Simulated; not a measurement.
L1₀ (CuAu-type) CoPt was calculated with PBEsol (PAW).

Settings: plane-wave cutoff 500 eV, 20×20×16 k mesh (along the axes of the cell as run), Fermi–Dirac smearing 0.1 eV, spin-polarised with parallel moments, scalar-relativistic PAW data made under PBE.

Computed at the level's own relaxed cell.

Q: What does this level give for the equilibrium volume per atom, equilibrium lattice constant a, c axis length and magnetic moment (largest site, within a sphere)?

A: 
- equilibrium volume per atom: 12.96 Å³/atom
- equilibrium lattice constant a: 2.661 Å
- c axis length: 3.660 Å
- magnetic moment (largest site, within a sphere): 1.86 μB

Measured, for comparison: lattice constant a 2.694 Å (temperature not stated, no zero-point or thermal correction, P4/mmm two-atom cell, a_fct/√2; as tabulated in Karoui et al. (2013), arXiv:1204.5845); lattice parameter c 3.707 Å (temperature not stated, no zero-point or thermal correction; as tabulated in Karoui et al. (2013), arXiv:1204.5845). Computed (rounded) less measured: lattice constant a -1.2 %, lattice parameter c -1.3 %. A static lattice is as a rule a little smaller and stiffer than an uncorrected measurement, which can account for part of this.

Moments are spin moments.

Spin–orbit coupling is not included.

The computed numbers hold no vibrational or temperature effects.

Computing time: about 5 core-minutes (a rough figure).
